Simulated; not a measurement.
```
CELL_PARAMETERS angstrom
      4.21436     0.00000     0.00000
     -2.10718     3.64974     0.00000
      0.00000     0.00000    52.82571
ATOMIC_POSITIONS crystal
  Cd 0.00000 0.00000 0.00108
  S  0.00000 0.00000 0.04955
  Cd 0.33333 0.66667 0.06543
  S  0.33333 0.66667 0.11405
  Cd 0.66667 0.33333 0.12995
  S  0.66667 0.33333 0.17855
  Cd 0.00000 0.00000 0.19446
  S  0.00000 0.00000 0.24307
  Cd 0.33333 0.66667 0.25899
  S  0.33333 0.66667 0.30760
  Cd 0.66667 0.33333 0.32351
  S  0.66667 0.33333 0.37212
  Cd 0.00000 0.00000 0.38803
  S  0.00000 0.00000 0.43664
  Cd 0.33333 0.66667 0.45254
  S  0.33333 0.66667 0.50114
  Cd 0.66667 0.33333 0.51703
  S  0.66667 0.33333 0.56566
  Cd 0.00000 0.00000 0.58154
  Se 0.00000 0.00000 0.63224
  Cd 0.33333 0.66667 0.65159
  Se 0.33333 0.66667 0.70211
  Cd 0.66667 0.33333 0.72148
  Se 0.66667 0.33333 0.77199
  Cd 0.00000 0.00000 0.79137
  Se 0.00000 0.00000 0.84189
  Cd 0.33333 0.66667 0.86127
  Se 0.33333 0.66667 0.91179
  Cd 0.66667 0.33333 0.93116
  Se 0.66667 0.33333 0.98167
```

Methods: PBE (plane waves to 420 eV, PAW); r2SCAN (plane waves to 500 eV, PAW); HSE06 (plane waves to 420 eV, PAW). Geometries and values that name no level are of the first. No spin–orbit coupling; PBE gaps are too small against experiment. Its k-point mesh 9×9×1, Fermi–Dirac width 0.01 eV. HSE06 ran on meshes of its own (6×6×2); its edges and gaps are taken over the mesh and over extra points off it, mostly where PBE has its edges.

Task: This cell holds two materials in layers. Name them, and give its gap and band alignment.

Result: A (111) superlattice of 9 double layers of CdS and 6 of CdSe (both in the zinc blende type), in-plane lattice that of InP; the cell holds Cd15S9Se6 (CdS and CdSe held in this type, which need not be the stable form). Offsets are the edge of CdSe less that of CdS.
| Quantity | Value |
|---|---|
| strain of bulk CdS held on this lattice, in plane and along the normal | +0.56 %, then -0.47 % |
| strain of bulk CdSe held on this lattice, in plane and along the normal | -3.81 %, then +3.19 % |
| PBE gap of the superlattice over the mesh and listed points off it | 0.44 eV |
| slope of the mean potential energy in CdS | +0.7 MV/cm × e |
| slope of the mean potential energy in CdSe | -1.0 MV/cm × e |
| r2SCAN gap of the superlattice over the mesh and listed points off it | 0.85 eV |
| valence offset, CdSe less CdS (PBE) | +0.57 eV |
| valence offset, CdSe less CdS (HSE06 edges on the PBE line-up) | +0.64 eV |
